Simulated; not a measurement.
The parent structure is CaF₂ in the fluorite structure (space group Fm-3m, No. 225; a = 5.5111 Å).

(Cell as relaxed with PBE.)

Levels (PAW): PBE (420 eV, no SOC); PBEsol (420 eV, scalar-relativistic without spin-orbit coupling).

Each level relaxes its own structure.

| base | PBE | PBEsol |
|---|---|---|
| volume per atom | 13.95 Å³ | 13.27 Å³ |
| lattice parameter a | 5.511 Å | 5.421 Å |
| band gap | 7.14 eV | 7.25 eV |

The change: holes 1.0×10^21 cm⁻³, on a uniform background at fixed cell, without spin polarisation and with the atoms on their ideal sites. The holes are thus spread over the valence band; in real CaF₂ they self-trap on pairs of fluorines (V_K centres).

```csv
quantity,PBE,PBEsol
gap between the host's bands,7.22 eV,___
shift of the gap caused by the change,+0.08 eV,___
gap character,"indirect, X → Γ",___
Fermi level relative to the doped band's edge (positive inside the band; to 0.05 eV),+0.05 eV,___
```

Given the PBE results, estimate those of PBEsol.


- gap between the host's bands, PBEsol: 7.33 eV
- shift of the gap caused by the change, PBEsol: +0.08 eV
- gap character, PBEsol: indirect, X → Γ
- Fermi level relative to the doped band's edge (positive inside the band; to 0.05 eV), PBEsol: +0.05 eV

PBE's gap between the host's bands lies 0.104 eV below PBEsol's; the two agree on the shift of the gap caused by the change, gap character and Fermi level from band edge. Neither level is exact; PBEsol is the comparison here, not a measurement.

Charged cell with a jellium background: band edges are those of the host's band count, energies are not comparable with the neutral cell, and many-body gap narrowing is missing. Whether these cells are dynamically stable was not tested.
